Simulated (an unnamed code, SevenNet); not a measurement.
**ZrAl3 (I4/mmm, No. 139): c axis length by level of theory**

No measured value is used here.

| level (code) | value (Å) |
|---|---|
| SevenNet-0 (SevenNet) | 17.378 |
| LDA (unnamed code) | 17.042 |
| PBE (unnamed code) | 17.324 |
| PBE-D4 (unnamed code) | 17.153 |
| PBE0 (unnamed code) | 17.249 |

Cutoffs and k meshes differ between the levels. The unnamed code's density-functional and Hartree–Fock values are scalar-relativistic unless marked +SOC, with PAW data made under PBE.

Machine-learned potentials (SevenNet-0) are trained on DFT data, which may include these solids.

The unnamed code is an electronic-structure program.
